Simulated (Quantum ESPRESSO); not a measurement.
Checking a run of Quantum ESPRESSO on Ba₂Sb₃O₈ (P1, 13 atoms in the cell). The aim is a self-consistent single point with DFT, PBEsol, plane waves, GBRV 1.5 ultrasoft (PBESOL) pseudopotentials.

Cell that was meant: a = 4.1303 Å, b = 4.1303 Å, c = 11.7261 Å, α = 90.00°, β = 90.00°, γ = 90.00°.

Part of the input:

```fortran
 ibrav = 0,
 nat = 13,
 ntyp = 3,
 ecutwfc = 20,
 ecutrho = 100,
 occupations = 'smearing',
 smearing = 'fd',
 degauss = 0.0073499,
```

Output (repeated stretches shortened):

```
     G-vector sticks info
     --------------------
     sticks:   dense  smooth     PW     G-vecs:    dense   smooth      PW
   [... lines left out ...]
        k(    2) = (   0.0833333   0.2500000   0.0880579), wk =   0.0555556
        k(    3) = (   0.0833333   0.4166667   0.0880579), wk =   0.0555556
   [... 33 lines left out ...]

     Dense  grid:    22839 G-vectors     FFT dimensions: (  25,  25,  72)

     Smooth grid:    16255 G-vectors     FFT dimensions: (  24,  24,  64)

     Initial potential from superposition of free atoms

     starting charge     109.9723, renormalised to     113.0000

     negative rho (up, down):  1.977E-01 0.000E+00
     Self-consistent Calculation

     iteration #  1     ecut=    20.00 Ry     beta= 0.40

     negative rho (up, down):  1.908E-01 0.000E+00

     total energy              =    -945.84495242 Ry
     estimated scf accuracy    <       3.92529397 Ry

     iteration #  2     ecut=    20.00 Ry     beta= 0.40

     negative rho (up, down):  1.877E-01 0.000E+00

     total energy              =    -946.02762915 Ry
     estimated scf accuracy    <       1.96872339 Ry

     iteration #  3     ecut=    20.00 Ry     beta= 0.40

     negative rho (up, down):  1.853E-01 0.000E+00

     total energy              =    -946.19437386 Ry
     estimated scf accuracy    <       2.14670246 Ry

   [... 11 blocks of this kind left out ...]

     iteration # 15     ecut=    20.00 Ry     beta= 0.40

     negative rho (up, down):  1.829E-01 0.000E+00

     total energy              =    -946.51039676 Ry
     estimated scf accuracy    <          1.7E-10 Ry

     iteration # 16     ecut=    20.00 Ry     beta= 0.40

     negative rho (up, down):  1.829E-01 0.000E+00
     End of self-consistent calculation

     the Fermi energy is     9.8126 ev

!    total energy              =    -946.51039676 Ry
     estimated scf accuracy    <          8.1E-11 Ry
     smearing contrib. (-TS)   =      -0.00252759 Ry
     internal energy E=F+TS    =    -946.50786917 Ry

     convergence has been achieved in  16 iterations

     negative rho (up, down):  1.829E-01 0.000E+00

     Forces acting on atoms (cartesian axes, Ry/au):

     atom    1 type  1   force =     0.00149911    0.00035232   -0.01110006
     atom    2 type  1   force =    -0.00322139   -0.00730996   -0.00596509
     atom    3 type  2   force =     0.00053113   -0.00389622   -0.02522200
     atom    4 type  2   force =     0.00136083    0.00401351    0.00797545
   [... lines left out ...]
     Total force =     0.071088     Total SCF correction =     0.000034
   [... lines left out ...]

     negative rho (up, down):  1.829E-01 0.000E+00
          total   stress  (Ry/bohr**3)                   (kbar)     P=    -2805.26
  -0.01906852  -0.00000025  -0.00001494        -2805.08       -0.04       -2.20
  -0.00000025  -0.01905517  -0.00000682           -0.04    -2803.11       -1.00
  -0.00001494  -0.00000682  -0.01908555           -2.20       -1.00    -2807.58

   JOB DONE.
```

**Question.** Can these results be used? Check the input.

**Answer.** The run is not sound. The fault is an energy in the wrong unit. A bare number is read in the key's own unit, and eV, Ry (13.6 eV) and Ha (27.2 eV) lie far apart, so the setting ends up far from the one that was meant. To fix it, convert the value to the unit that the key expects. The run converged in 16 iterations without an error; against the sound input the free energy rises by 6.34 eV/atom, the pressure goes from -3.60 to -280.5 GPa and the largest force goes from 1.488 to 1.444 eV/Å.

The sound input it was made from differs as follows (other fixes are possible):
```diff
- ecutwfc = 20,
- ecutrho = 100,
+ ecutwfc = 40,
+ ecutrho = 200,
```

With that input, the run converged in 16 iterations: free energy E − TS -12960.3966 eV; Fermi level (on the code's own zero) 9.99 eV; pressure -3.60 GPa; largest force (vector length) 1.488 eV/Å (DFT, PBEsol, plane waves, GBRV 1.5 ultrasoft (PBESOL) pseudopotentials).

On the sound input: the starting cell comes from a database of computed structures (which also holds hypothetical and non-ambient phases and stackings), without a prior relaxation at this level. Its atoms were displaced at random from the sites of space group no. 123. With a pressure of about -4 GPa the cell is away from its equilibrium volume at this level. Forces in this geometry exceed 1 eV/Å.
